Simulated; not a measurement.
The parent structure is WS$_{2}$ in the 2H-MoS2 type structure (space group P6_3/mmc, No. 194; a = 3.1541 Å, c = 12.1373 Å; layered, stacked along the Cartesian z axis). Axes: x lies along a and z along c of the hexagonal cell.

Calculations: PBE-D3(BJ)/PAW, spin-orbit coupling left out.

Base values:

```
Item                                           Value
-----------------------------  ---------------------
Valence-band top at Γ          0.00, -1.30, -1.42 eV
Shortest interatomic distance                2.407 Å
Band gap                                     0.88 eV
Smallest direct gap                          1.83 eV
```

One thing is altered: uniaxial strain ε_xx = −1.42 %, all other strain components held at zero; the atoms relax in the strained cell.

### Question
Predict the new energy relative to the base, valence-band top at Γ, shortest interatomic distance, band gap and smallest direct gap.

### Answer
The energy goes up by 2.9 meV/atom; the valence-band top at Γ (three highest levels, from the VBM) becomes 0.00, -1.37, -1.42 eV (base: 0.00, -1.30, -1.42 eV); the shortest interatomic distance decreases by 0.0077 Å (2.407 Å → 2.400 Å); the band gap stays 0.88 eV; the smallest direct gap increases by 0.10 eV (1.83 eV → 1.93 eV).

Spin-orbit coupling, missing from the scalar runs, can matter with W. Stability against distortions was not tested.
